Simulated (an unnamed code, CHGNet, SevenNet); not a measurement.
## ZrAl₃ (Pm-3m, No. 221, 4 atoms in the cell; start mp-569775; a measured phase of this formula has another space group): lattice constant a by level of theory

No measured value is used here.

```json
[
 {"level (code)": "CHGNet 0.3.0", "value (Å)": "4.105"},
 {"level (code)": "SevenNet-0", "value (Å)": "4.105"},
 {"level (code)": "LDA (unnamed code)", "value (Å)": "4.039"},
 {"level (code)": "PBE (unnamed code)", "value (Å)": "4.106"},
 {"level (code)": "PBEsol (unnamed code)", "value (Å)": "(withheld)"}
]
```

Question: Complete the blanks.

Answer: 
- PBEsol (unnamed code), value (Å): 4.072

CHGNet 0.3.0, SevenNet-0, LDA, PBE, PBEsol: the relaxation could not lower the start's symmetry, so the cell can be a saddle point above a distorted one. The unnamed code's density-functional and Hartree–Fock values are scalar-relativistic unless marked +SOC, with PAW data made under PBE.

Machine-learned potentials (CHGNet 0.3.0, SevenNet-0) are trained on DFT data: a solid inside that data is no test of them.

A start named mp-… is a Materials Project structure, which need not be a measured phase.
